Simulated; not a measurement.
The starting structures come from a database of crystals and need not be the phases stable at ambient conditions.

Data:

```
CELL_PARAMETERS angstrom
      5.87722     0.00000     0.00000
     -2.93861     5.08983     0.00000
      2.93861     1.69661     4.79873
ATOMIC_POSITIONS crystal
  Ge 0.75000 0.37500 0.87500
  Ge 0.25000 0.37500 0.37500
  Ge 0.75000 0.37500 0.37500
  Ge 0.25000 0.87500 0.37500
  Ge 0.00000 0.00000 0.00000
  Ge 0.50000 0.75000 0.75000
  N  0.76632 0.14948 0.61684
  N  0.26632 0.13316 0.60052
  N  0.76632 0.61684 0.61684
  N  0.26632 0.13316 0.13316
  N  0.23368 0.61684 0.61684
  N  0.73368 0.13316 0.13316
  N  0.23368 0.61684 0.14948
  N  0.73368 0.60052 0.13316
```

Space group of this cell: Fd-3m. The cell is taken as given; by PBEsol its mean pressure is -6.4 GPa.

The numbers are results of PBEsol (plane waves, PAW), not measurements.

The current runs along the normal of the first two printed vectors; no spin-orbit coupling. Scaled by the factor s: the length along the current (ions clamped). Meshes 8×8×8 and 6×6 across the current in all rows.

```tsv
s	mean pressure (GPa)	slowest mid-gap decay constant κ (1/Å)
0.97	0.5	?
1.00	-6.4	0.152
1.03	-12.0	0.127
```

### Question
Take the slope of the slowest mid-gap decay constant κ against ln s from the two given rows, extrapolate to s = 0.97, and say what the run there gives.

### Answer
Slope = (0.127 − 0.152) / ln 1.03 = -0.846 1/Å. The line gives 0.152 + (-0.846) × ln 0.97 = 0.178 1/Å. The run gives 0.172 1/Å, 0.006 1/Å under the line, 22 % of the predicted step.
